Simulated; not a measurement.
Cell and atoms of amorphous silicon oxide (Si₂₄O₄₇): The frame is taken from the quench, at a set temperature of 300 K (mean kinetic temperature of the stretch 338 K), run with the CHGNet potential and a short-range wall. O atoms were pushed apart under 1.9 Å during the dynamics, to hinder bonds among them. The volume is set by the preparation, not predicted. It is a model cell: composition and starting density were chosen by hand, and all elements were melted together. Formal charges leave 2 electrons over. The stretch lasted under a few ps.

```yaml
crystal:
  lattice:
    - [10.27004, 0.00000, 0.00000]
    - [0.00000, 10.27004, 0.00000]
    - [0.00000, 0.00000, 10.27004]
  atoms:
    - { symbol: Si, position: [0.39072, 0.08066, 0.30171] }
    - { symbol: Si, position: [0.57101, 0.65187, 0.11412] }
    - { symbol: Si, position: [0.33998, 0.88135, 0.51946] }
    - { symbol: Si, position: [0.46477, 0.42033, 0.96749] }
    - { symbol: Si, position: [0.72613, 0.54475, 0.31060] }
    - { symbol: Si, position: [0.29850, 0.60711, 0.51377] }
    - { symbol: Si, position: [0.04891, 0.16637, 0.54189] }
    - { symbol: Si, position: [0.97334, 0.40606, 0.19422] }
    - { symbol: Si, position: [0.60138, 0.27366, 0.32573] }
    - { symbol: Si, position: [0.71948, 0.43793, 0.78111] }
    - { symbol: Si, position: [0.80950, 0.15727, 0.18857] }
    - { symbol: Si, position: [0.71705, 0.82928, 0.95978] }
    - { symbol: Si, position: [0.95011, 0.96713, 0.03892] }
    - { symbol: Si, position: [0.74236, 0.18107, 0.60090] }
    - { symbol: Si, position: [0.78223, 0.67196, 0.58354] }
    - { symbol: Si, position: [0.51115, 0.91841, 0.10372] }
    - { symbol: Si, position: [0.00117, 0.41639, 0.88703] }
    - { symbol: Si, position: [0.60782, 0.90601, 0.67261] }
    - { symbol: Si, position: [0.05742, 0.76753, 0.50800] }
    - { symbol: Si, position: [0.25584, 0.48655, 0.78155] }
    - { symbol: Si, position: [0.14844, 0.43705, 0.43538] }
    - { symbol: Si, position: [0.98236, 0.97815, 0.31359] }
    - { symbol: Si, position: [0.34022, 0.13546, 0.02492] }
    - { symbol: Si, position: [0.16445, 0.20580, 0.79923] }
    - { symbol: O, position: [0.85459, 0.10097, 0.04668] }
    - { symbol: O, position: [0.94152, 0.72006, 0.60574] }
    - { symbol: O, position: [0.69093, 0.67252, 0.99963] }
    - { symbol: O, position: [0.83443, 0.02821, 0.29136] }
    - { symbol: O, position: [0.11091, 0.42212, 0.28013] }
    - { symbol: O, position: [0.04541, 0.95057, 0.16419] }
    - { symbol: O, position: [0.40798, 0.27927, 0.00985] }
    - { symbol: O, position: [0.78858, 0.59203, 0.44896] }
    - { symbol: O, position: [0.58166, 0.43506, 0.86052] }
    - { symbol: O, position: [0.72504, 0.56153, 0.68541] }
    - { symbol: O, position: [0.13647, 0.60882, 0.46805] }
    - { symbol: O, position: [0.20991, 0.12798, 0.93510] }
    - { symbol: O, position: [0.29194, 0.11733, 0.17477] }
    - { symbol: O, position: [0.90232, 0.14460, 0.58370] }
    - { symbol: O, position: [0.87852, 0.85795, 0.94473] }
    - { symbol: O, position: [0.65753, 0.05457, 0.64152] }
    - { symbol: O, position: [0.36329, 0.73252, 0.45142] }
    - { symbol: O, position: [0.99028, 0.83983, 0.38417] }
    - { symbol: O, position: [0.45545, 0.89717, 0.63493] }
    - { symbol: O, position: [0.64054, 0.66853, 0.25163] }
    - { symbol: O, position: [0.18177, 0.84452, 0.57384] }
    - { symbol: O, position: [0.25416, 0.32881, 0.74407] }
    - { symbol: O, position: [0.84837, 0.45266, 0.87474] }
    - { symbol: O, position: [0.68619, 0.22558, 0.45231] }
    - { symbol: O, position: [0.06458, 0.08174, 0.40591] }
    - { symbol: O, position: [0.45879, 0.21476, 0.34525] }
    - { symbol: O, position: [0.01499, 0.26253, 0.83594] }
    - { symbol: O, position: [0.45974, 0.77058, 0.10314] }
    - { symbol: O, position: [0.66160, 0.21071, 0.20083] }
    - { symbol: O, position: [0.91624, 0.26002, 0.22687] }
    - { symbol: O, position: [0.68336, 0.79612, 0.58895] }
    - { symbol: O, position: [0.72483, 0.30306, 0.69714] }
    - { symbol: O, position: [0.14505, 0.11940, 0.66422] }
    - { symbol: O, position: [0.66003, 0.91906, 0.07200] }
    - { symbol: O, position: [0.52370, 0.50274, 0.09619] }
    - { symbol: O, position: [0.02403, 0.42542, 0.04809] }
    - { symbol: O, position: [0.32676, 0.00894, 0.42785] }
    - { symbol: O, position: [0.34153, 0.50874, 0.90751] }
    - { symbol: O, position: [0.86066, 0.50575, 0.22992] }
    - { symbol: O, position: [0.64460, 0.86163, 0.82655] }
    - { symbol: O, position: [0.62423, 0.42991, 0.32996] }
    - { symbol: O, position: [0.44396, 0.01502, 0.99324] }
    - { symbol: O, position: [0.30290, 0.45817, 0.45301] }
    - { symbol: O, position: [0.30328, 0.59223, 0.67194] }
    - { symbol: O, position: [0.09692, 0.51571, 0.80785] }
    - { symbol: O, position: [0.50002, 0.98573, 0.24881] }
    - { symbol: O, position: [0.06508, 0.33045, 0.52526] }
```

Calculation: PBE, scalar-relativistic without spin-orbit coupling (plane waves to 420 eV, PAW). Sampling: the zone centre alone; Fermi-Dirac width 0.02 eV; no spin polarisation.

Question: What static pressure (without the ions' kinetic part) does the frame have on this sampling and cutoff?

Answer: 0.29 GPa

Question: What forces act on the atoms?

Answer: 
```json
[
 {"atom": "Si1", "Fx": "-1.47", "Fy": "1.04", "Fz": "-0.99"},
 {"atom": "Si2", "Fx": "0.42", "Fy": "0.41", "Fz": "-2.49"},
 {"atom": "Si3", "Fx": "-0.79", "Fy": "-0.84", "Fz": "1.55"},
 {"atom": "Si4", "Fx": "0.20", "Fy": "1.58", "Fz": "0.17"},
 {"atom": "Si5", "Fx": "1.41", "Fy": "1.16", "Fz": "0.59"},
 {"atom": "Si6", "Fx": "-0.33", "Fy": "-1.07", "Fz": "0.98"},
 {"atom": "Si7", "Fx": "0.48", "Fy": "0.22", "Fz": "-0.07"},
 {"atom": "Si8", "Fx": "1.37", "Fy": "-1.04", "Fz": "0.05"},
 {"atom": "Si9", "Fx": "0.67", "Fy": "0.61", "Fz": "3.77"},
 {"atom": "Si10", "Fx": "0.51", "Fy": "-0.34", "Fz": "0.37"},
 {"atom": "Si11", "Fx": "0.05", "Fy": "-2.69", "Fz": "-0.05"},
 {"atom": "Si12", "Fx": "2.49", "Fy": "-2.17", "Fz": "-1.41"},
 {"atom": "Si13", "Fx": "1.36", "Fy": "1.60", "Fz": "-3.26"},
 {"atom": "Si14", "Fx": "0.89", "Fy": "0.35", "Fz": "-2.53"},
 {"atom": "Si15", "Fx": "0.78", "Fy": "-0.27", "Fz": "0.92"},
 {"atom": "Si16", "Fx": "-2.07", "Fy": "1.95", "Fz": "0.53"},
 {"atom": "Si17", "Fx": "-1.05", "Fy": "-0.74", "Fz": "1.29"},
 {"atom": "Si18", "Fx": "1.31", "Fy": "0.05", "Fz": "1.63"},
 {"atom": "Si19", "Fx": "-0.46", "Fy": "-0.71", "Fz": "0.67"},
 {"atom": "Si20", "Fx": "-2.12", "Fy": "-0.48", "Fz": "-0.48"},
 {"atom": "Si21", "Fx": "-2.52", "Fy": "-1.32", "Fz": "-1.61"},
 {"atom": "Si22", "Fx": "0.92", "Fy": "1.18", "Fz": "-0.45"},
 {"atom": "Si23", "Fx": "0.25", "Fy": "-0.50", "Fz": "0.02"},
 {"atom": "Si24", "Fx": "-1.39", "Fy": "-0.21", "Fz": "-0.14"},
 {"atom": "O25", "Fx": "-0.42", "Fy": "-0.50", "Fz": "0.14"},
 {"atom": "O26", "Fx": "-1.14", "Fy": "-0.17", "Fz": "0.01"},
 {"atom": "O27", "Fx": "-1.26", "Fy": "1.25", "Fz": "0.65"},
 {"atom": "O28", "Fx": "-0.62", "Fy": "0.90", "Fz": "-0.43"},
 {"atom": "O29", "Fx": "-0.63", "Fy": "0.21", "Fz": "0.93"},
 {"atom": "O30", "Fx": "-0.34", "Fy": "-0.10", "Fz": "1.88"},
 {"atom": "O31", "Fx": "0.75", "Fy": "0.28", "Fz": "-0.25"},
 {"atom": "O32", "Fx": "-0.37", "Fy": "0.23", "Fz": "-0.69"},
 {"atom": "O33", "Fx": "-0.04", "Fy": "-0.71", "Fz": "0.00"},
 {"atom": "O34", "Fx": "0.21", "Fy": "1.25", "Fz": "-0.48"},
 {"atom": "O35", "Fx": "-1.22", "Fy": "1.28", "Fz": "0.46"},
 {"atom": "O36", "Fx": "0.29", "Fy": "0.63", "Fz": "-1.73"},
 {"atom": "O37", "Fx": "0.52", "Fy": "-0.36", "Fz": "1.75"},
 {"atom": "O38", "Fx": "-3.29", "Fy": "0.03", "Fz": "0.85"},
 {"atom": "O39", "Fx": "-1.59", "Fy": "-0.64", "Fz": "0.92"},
 {"atom": "O40", "Fx": "-0.01", "Fy": "-0.66", "Fz": "0.52"},
 {"atom": "O41", "Fx": "1.20", "Fy": "1.16", "Fz": "-0.37"},
 {"atom": "O42", "Fx": "0.34", "Fy": "-1.82", "Fz": "0.99"},
 {"atom": "O43", "Fx": "-2.08", "Fy": "0.01", "Fz": "-1.00"},
 {"atom": "O44", "Fx": "1.15", "Fy": "-0.73", "Fz": "1.39"},
 {"atom": "O45", "Fx": "0.88", "Fy": "0.20", "Fz": "-0.53"},
 {"atom": "O46", "Fx": "0.75", "Fy": "0.32", "Fz": "0.53"},
 {"atom": "O47", "Fx": "-0.84", "Fy": "-0.14", "Fz": "-0.49"},
 {"atom": "O48", "Fx": "0.71", "Fy": "-0.51", "Fz": "1.48"},
 {"atom": "O49", "Fx": "0.48", "Fy": "0.36", "Fz": "0.19"},
 {"atom": "O50", "Fx": "-1.08", "Fy": "0.86", "Fz": "0.35"},
 {"atom": "O51", "Fx": "1.45", "Fy": "0.93", "Fz": "0.15"},
 {"atom": "O52", "Fx": "-0.01", "Fy": "-1.56", "Fz": "-0.10"},
 {"atom": "O53", "Fx": "1.02", "Fy": "-0.74", "Fz": "-2.53"},
 {"atom": "O54", "Fx": "1.28", "Fy": "2.00", "Fz": "0.52"},
 {"atom": "O55", "Fx": "0.78", "Fy": "-0.51", "Fz": "-0.91"},
 {"atom": "O56", "Fx": "-0.03", "Fy": "-0.01", "Fz": "0.34"},
 {"atom": "O57", "Fx": "-0.05", "Fy": "0.05", "Fz": "-0.25"},
 {"atom": "O58", "Fx": "1.76", "Fy": "0.59", "Fz": "0.69"},
 {"atom": "O59", "Fx": "-1.36", "Fy": "-0.73", "Fz": "-0.78"},
 {"atom": "O60", "Fx": "0.36", "Fy": "-0.08", "Fz": "-1.36"},
 {"atom": "O61", "Fx": "-0.07", "Fy": "-0.41", "Fz": "0.19"},
 {"atom": "O62", "Fx": "1.40", "Fy": "-0.35", "Fz": "1.46"},
 {"atom": "O63", "Fx": "-1.72", "Fy": "1.13", "Fz": "0.35"},
 {"atom": "O64", "Fx": "-1.25", "Fy": "0.91", "Fz": "-2.31"},
 {"atom": "O65", "Fx": "-0.91", "Fy": "-0.59", "Fz": "-0.09"},
 {"atom": "O66", "Fx": "-0.74", "Fy": "0.33", "Fz": "0.47"},
 {"atom": "O67", "Fx": "1.68", "Fy": "-0.24", "Fz": "0.12"},
 {"atom": "O68", "Fx": "0.40", "Fy": "-0.07", "Fz": "-0.48"},
 {"atom": "O69", "Fx": "0.83", "Fy": "-0.02", "Fz": "0.25"},
 {"atom": "O70", "Fx": "0.73", "Fy": "-1.55", "Fz": "-0.85"},
 {"atom": "O71", "Fx": "1.17", "Fy": "0.55", "Fz": "-1.03"}
]
```
(forces in eV/Å)
